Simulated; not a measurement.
A periodic model of molten Hf18O39B2: The frame is taken from the liquid, at a set temperature of 3300 K (mean kinetic temperature of the stretch 3059 K), run with the CHGNet potential and a short-range wall. O atoms were pushed apart under 1.9 Å during the dynamics, to hinder bonds among them. The volume is set by the preparation, not predicted. It is a model cell: composition and starting density were chosen by hand, and all elements were melted together. The stretch lasted under a few ps.

```xyz
59
Lattice="9.1284 0.0000 0.0000 0.0000 9.1284 0.0000 0.0000 0.0000 9.1284" Properties=species:S:1:pos:R:3 pbc="T T T"
Hf     5.1754     9.0661     7.3589
Hf     1.3350     4.7610     8.3911
Hf     0.4845     7.4510     0.5613
Hf     8.1815     1.1295     8.3479
Hf     4.4779     7.5059     4.3972
Hf     1.0364     0.2122     3.2505
Hf     6.0225     2.0092     3.3135
Hf     7.9955     9.0353     5.2867
Hf     4.4189     3.5909     8.5439
Hf     6.7709     4.9608     5.9758
Hf     6.2319     6.4050     0.6351
Hf     0.2401     3.1505     5.5404
Hf     2.2231     3.1680     2.1605
Hf     3.3934     2.2285     5.4883
Hf     0.5734     6.2748     3.6775
Hf     3.4933     0.4520     0.9948
Hf     1.5690     8.7249     6.7714
Hf     7.8281     3.9968     1.5279
O      7.3938     2.3030     1.8188
O      9.0916     7.5475     5.2121
O      8.5370     5.9458     0.4327
O      6.5014     5.3766     2.3660
O      1.9874     8.4986     1.2950
O      4.4661     7.5609     8.7037
O      5.9800     4.5901     0.0274
O      9.1067     4.2025     4.0035
O      8.8069     3.0316     0.0916
O      1.7225     3.4021     7.1974
O      1.9492     3.1513     4.5762
O      4.6343     0.5234     5.4476
O      7.4419     8.4898     0.2849
O      3.4133     2.1137     0.1537
O      0.9256     1.8782     1.2624
O      6.8808     2.9810     4.9250
O      8.5631     1.1108     3.6519
O      4.5327     7.4696     2.5497
O      2.2816     7.0796     4.0049
O      0.5141     9.1180     8.4644
O      4.8204     3.0412     2.3655
O      8.9856     7.6652     2.3871
O      5.6106     0.6107     1.8742
O      3.0968     4.7420     0.5635
O      3.2852     1.2179     7.3074
O      3.4638     7.8558     6.4207
O      6.5084     5.9927     7.7266
O      1.4364     6.9176     8.0910
O      5.2497     5.8704     5.1931
O      1.9631     0.8780     5.1803
O      9.0193     4.7955     6.6921
O      6.2811     8.1697     3.8882
O      3.8144     5.3314     7.4491
O      2.8192     1.1092     2.8404
O      5.0124     3.1805     6.1864
O      9.0251     1.2860     6.3187
O      0.7651     4.9125     1.9308
O      6.3653     1.6256     8.2547
O      7.0823     8.5577     6.7393
B      5.7683     8.3279     2.6610
B      3.8952     6.7344     7.3936
```

Calculation: PBE, scalar-relativistic without spin-orbit coupling (plane waves to 420 eV, PAW). Sampling: the zone centre alone; Fermi-Dirac width 0.1 eV; no spin polarisation.

### Question
What static pressure (without the ions' kinetic part) does the frame have on this sampling and cutoff?

### Answer
49.7 kbar

### Question
Give the DFT forces beside those of the CHGNet potential, and the mean absolute difference of the components.

### Answer

```json
[
 {"atom": "Hf1", "Fx": "1.13", "Fy": "3.30", "Fz": "-0.35", "Fx CHGNet": "0.75", "Fy CHGNet": "3.14", "Fz CHGNet": "-0.02"},
 {"atom": "Hf2", "Fx": "-2.28", "Fy": "0.73", "Fz": "0.92", "Fx CHGNet": "-1.90", "Fy CHGNet": "1.38", "Fz CHGNet": "0.91"},
 {"atom": "Hf3", "Fx": "-3.12", "Fy": "3.13", "Fz": "-1.96", "Fx CHGNet": "-3.06", "Fy CHGNet": "3.54", "Fz CHGNet": "-1.64"},
 {"atom": "Hf4", "Fx": "-1.81", "Fy": "3.83", "Fz": "3.12", "Fx CHGNet": "-1.70", "Fy CHGNet": "2.88", "Fz CHGNet": "3.06"},
 {"atom": "Hf5", "Fx": "-4.11", "Fy": "-1.88", "Fz": "6.44", "Fx CHGNet": "-3.08", "Fy CHGNet": "-1.05", "Fz CHGNet": "5.45"},
 {"atom": "Hf6", "Fx": "2.85", "Fy": "0.29", "Fz": "-2.96", "Fx CHGNet": "2.61", "Fy CHGNet": "-0.21", "Fz CHGNet": "-2.00"},
 {"atom": "Hf7", "Fx": "2.21", "Fy": "1.35", "Fz": "-0.58", "Fx CHGNet": "1.88", "Fy CHGNet": "1.04", "Fz CHGNet": "-0.86"},
 {"atom": "Hf8", "Fx": "-1.93", "Fy": "3.22", "Fz": "-4.77", "Fx CHGNet": "-1.17", "Fy CHGNet": "2.64", "Fz CHGNet": "-4.93"},
 {"atom": "Hf9", "Fx": "1.15", "Fy": "1.87", "Fz": "-2.01", "Fx CHGNet": "1.13", "Fy CHGNet": "1.27", "Fz CHGNet": "-2.38"},
 {"atom": "Hf10", "Fx": "-1.06", "Fy": "-1.53", "Fz": "2.75", "Fx CHGNet": "-1.33", "Fy CHGNet": "-1.46", "Fz CHGNet": "2.53"},
 {"atom": "Hf11", "Fx": "2.30", "Fy": "1.36", "Fz": "-1.57", "Fx CHGNet": "2.36", "Fy CHGNet": "2.30", "Fz CHGNet": "-0.89"},
 {"atom": "Hf12", "Fx": "-0.07", "Fy": "0.99", "Fz": "1.72", "Fx CHGNet": "0.23", "Fy CHGNet": "0.80", "Fz CHGNet": "1.85"},
 {"atom": "Hf13", "Fx": "-0.57", "Fy": "-0.37", "Fz": "-1.47", "Fx CHGNet": "-0.46", "Fy CHGNet": "0.20", "Fz CHGNet": "-1.05"},
 {"atom": "Hf14", "Fx": "2.25", "Fy": "-0.09", "Fz": "3.17", "Fx CHGNet": "2.10", "Fy CHGNet": "-0.46", "Fz CHGNet": "3.17"},
 {"atom": "Hf15", "Fx": "-0.22", "Fy": "-3.67", "Fz": "-1.29", "Fx CHGNet": "-0.52", "Fy CHGNet": "-2.86", "Fz CHGNet": "-1.23"},
 {"atom": "Hf16", "Fx": "1.79", "Fy": "-0.49", "Fz": "2.55", "Fx CHGNet": "2.68", "Fy CHGNet": "-0.84", "Fz CHGNet": "1.90"},
 {"atom": "Hf17", "Fx": "1.32", "Fy": "1.13", "Fz": "1.16", "Fx CHGNet": "1.11", "Fy CHGNet": "1.26", "Fz CHGNet": "1.02"},
 {"atom": "Hf18", "Fx": "2.18", "Fy": "5.10", "Fz": "-0.62", "Fx CHGNet": "1.73", "Fy CHGNet": "5.12", "Fz CHGNet": "0.46"},
 {"atom": "O19", "Fx": "-2.61", "Fy": "-3.92", "Fz": "2.80", "Fx CHGNet": "-2.50", "Fy CHGNet": "-3.13", "Fz CHGNet": "2.96"},
 {"atom": "O20", "Fx": "2.16", "Fy": "-0.95", "Fz": "0.69", "Fx CHGNet": "2.15", "Fy CHGNet": "-1.26", "Fz CHGNet": "0.46"},
 {"atom": "O21", "Fx": "-3.53", "Fy": "-3.04", "Fz": "-1.39", "Fx CHGNet": "-3.47", "Fy CHGNet": "-3.53", "Fz CHGNet": "-1.41"},
 {"atom": "O22", "Fx": "0.81", "Fy": "1.39", "Fz": "-0.70", "Fx CHGNet": "0.90", "Fy CHGNet": "0.97", "Fz CHGNet": "-1.00"},
 {"atom": "O23", "Fx": "0.57", "Fy": "-0.73", "Fz": "1.36", "Fx CHGNet": "0.60", "Fy CHGNet": "-0.49", "Fz CHGNet": "1.58"},
 {"atom": "O24", "Fx": "-0.49", "Fy": "0.20", "Fz": "-1.94", "Fx CHGNet": "-0.68", "Fy CHGNet": "-0.44", "Fz CHGNet": "-2.05"},
 {"atom": "O25", "Fx": "-0.39", "Fy": "-4.28", "Fz": "2.18", "Fx CHGNet": "-0.04", "Fy CHGNet": "-3.82", "Fz CHGNet": "1.73"},
 {"atom": "O26", "Fx": "-2.38", "Fy": "3.64", "Fz": "-1.37", "Fx CHGNet": "-2.14", "Fy CHGNet": "3.35", "Fz CHGNet": "-1.91"},
 {"atom": "O27", "Fx": "-0.56", "Fy": "1.65", "Fz": "-4.65", "Fx CHGNet": "-0.09", "Fy CHGNet": "1.74", "Fz CHGNet": "-4.90"},
 {"atom": "O28", "Fx": "2.08", "Fy": "-2.03", "Fz": "-1.52", "Fx CHGNet": "2.08", "Fy CHGNet": "-1.84", "Fz CHGNet": "-1.61"},
 {"atom": "O29", "Fx": "1.92", "Fy": "1.67", "Fz": "-3.48", "Fx CHGNet": "1.78", "Fy CHGNet": "1.69", "Fz CHGNet": "-3.40"},
 {"atom": "O30", "Fx": "2.62", "Fy": "-1.33", "Fz": "-2.87", "Fx CHGNet": "2.51", "Fy CHGNet": "-1.63", "Fz CHGNet": "-2.57"},
 {"atom": "O31", "Fx": "0.08", "Fy": "-1.18", "Fz": "0.34", "Fx CHGNet": "0.16", "Fy CHGNet": "-1.25", "Fz CHGNet": "-0.23"},
 {"atom": "O32", "Fx": "-0.84", "Fy": "0.96", "Fz": "2.76", "Fx CHGNet": "-0.80", "Fy CHGNet": "1.41", "Fz CHGNet": "3.14"},
 {"atom": "O33", "Fx": "3.28", "Fy": "0.16", "Fz": "4.29", "Fx CHGNet": "3.48", "Fy CHGNet": "0.02", "Fz CHGNet": "3.88"},
 {"atom": "O34", "Fx": "2.18", "Fy": "0.66", "Fz": "0.01", "Fx CHGNet": "1.83", "Fy CHGNet": "0.94", "Fz CHGNet": "0.07"},
 {"atom": "O35", "Fx": "-0.91", "Fy": "-0.20", "Fz": "1.30", "Fx CHGNet": "-0.65", "Fy CHGNet": "0.04", "Fz CHGNet": "1.10"},
 {"atom": "O36", "Fx": "2.39", "Fy": "1.53", "Fz": "-5.10", "Fx CHGNet": "1.46", "Fy CHGNet": "1.17", "Fz CHGNet": "-4.60"},
 {"atom": "O37", "Fx": "0.91", "Fy": "0.54", "Fz": "-0.06", "Fx CHGNet": "1.06", "Fy CHGNet": "0.51", "Fz CHGNet": "-0.08"},
 {"atom": "O38", "Fx": "4.32", "Fy": "-1.92", "Fz": "-1.86", "Fx CHGNet": "4.12", "Fy CHGNet": "-1.57", "Fz CHGNet": "-2.32"},
 {"atom": "O39", "Fx": "-2.37", "Fy": "0.77", "Fz": "1.11", "Fx CHGNet": "-2.78", "Fy CHGNet": "1.03", "Fz CHGNet": "0.58"},
 {"atom": "O40", "Fx": "0.22", "Fy": "0.28", "Fz": "5.07", "Fx CHGNet": "0.50", "Fy CHGNet": "0.32", "Fz CHGNet": "5.53"},
 {"atom": "O41", "Fx": "-1.50", "Fy": "-6.16", "Fz": "1.72", "Fx CHGNet": "-2.03", "Fy CHGNet": "-6.08", "Fz CHGNet": "2.10"},
 {"atom": "O42", "Fx": "-1.59", "Fy": "-2.32", "Fz": "0.38", "Fx CHGNet": "-1.56", "Fy CHGNet": "-2.50", "Fz CHGNet": "0.60"},
 {"atom": "O43", "Fx": "-0.25", "Fy": "-2.89", "Fz": "0.00", "Fx CHGNet": "-0.36", "Fy CHGNet": "-2.87", "Fz CHGNet": "-0.36"},
 {"atom": "O44", "Fx": "1.40", "Fy": "-4.12", "Fz": "2.25", "Fx CHGNet": "0.79", "Fy CHGNet": "-4.03", "Fz CHGNet": "2.38"},
 {"atom": "O45", "Fx": "0.64", "Fy": "1.09", "Fz": "-4.06", "Fx CHGNet": "0.59", "Fy CHGNet": "0.20", "Fz CHGNet": "-3.51"},
 {"atom": "O46", "Fx": "2.37", "Fy": "-1.67", "Fz": "-3.24", "Fx CHGNet": "2.52", "Fy CHGNet": "-2.22", "Fz CHGNet": "-3.58"},
 {"atom": "O47", "Fx": "-0.15", "Fy": "1.98", "Fz": "-1.44", "Fx CHGNet": "0.21", "Fy CHGNet": "1.76", "Fz CHGNet": "-1.35"},
 {"atom": "O48", "Fx": "-2.50", "Fy": "-4.69", "Fz": "-0.82", "Fx CHGNet": "-2.80", "Fy CHGNet": "-4.61", "Fz CHGNet": "-0.80"},
 {"atom": "O49", "Fx": "-2.46", "Fy": "0.34", "Fz": "-1.23", "Fx CHGNet": "-2.42", "Fy CHGNet": "0.27", "Fz CHGNet": "-0.79"},
 {"atom": "O50", "Fx": "3.28", "Fy": "1.63", "Fz": "-0.05", "Fx CHGNet": "3.48", "Fy CHGNet": "1.31", "Fz CHGNet": "1.08"},
 {"atom": "O51", "Fx": "-0.67", "Fy": "4.78", "Fz": "-0.99", "Fx CHGNet": "-1.13", "Fy CHGNet": "4.29", "Fz CHGNet": "-0.82"},
 {"atom": "O52", "Fx": "1.90", "Fy": "1.17", "Fz": "-0.03", "Fx CHGNet": "0.99", "Fy CHGNet": "1.82", "Fz CHGNet": "-0.65"},
 {"atom": "O53", "Fx": "-1.45", "Fy": "1.65", "Fz": "2.29", "Fx CHGNet": "-1.30", "Fy CHGNet": "1.91", "Fz CHGNet": "2.22"},
 {"atom": "O54", "Fx": "-1.19", "Fy": "-1.73", "Fz": "2.18", "Fx CHGNet": "-1.07", "Fy CHGNet": "-1.26", "Fz CHGNet": "2.15"},
 {"atom": "O55", "Fx": "2.52", "Fy": "-0.70", "Fz": "0.48", "Fx CHGNet": "2.24", "Fy CHGNet": "-1.51", "Fz CHGNet": "0.49"},
 {"atom": "O56", "Fx": "-5.00", "Fy": "-0.79", "Fz": "-1.30", "Fx CHGNet": "-4.80", "Fy CHGNet": "-0.32", "Fz CHGNet": "-1.45"},
 {"atom": "O57", "Fx": "-3.83", "Fy": "-0.48", "Fz": "3.85", "Fx CHGNet": "-3.98", "Fy CHGNet": "-0.34", "Fz CHGNet": "3.80"},
 {"atom": "B58", "Fx": "-2.16", "Fy": "3.09", "Fz": "-3.24", "Fx CHGNet": "-2.10", "Fy CHGNet": "2.75", "Fz CHGNet": "-3.70"},
 {"atom": "B59", "Fx": "-0.82", "Fy": "-2.30", "Fz": "2.03", "Fx CHGNet": "-0.09", "Fy CHGNet": "-1.48", "Fz CHGNet": "1.87"}
]
```
(forces in eV/Å)
Mean absolute difference 0.320 eV/Å against an r.m.s. DFT component of 2.32 eV/Å.
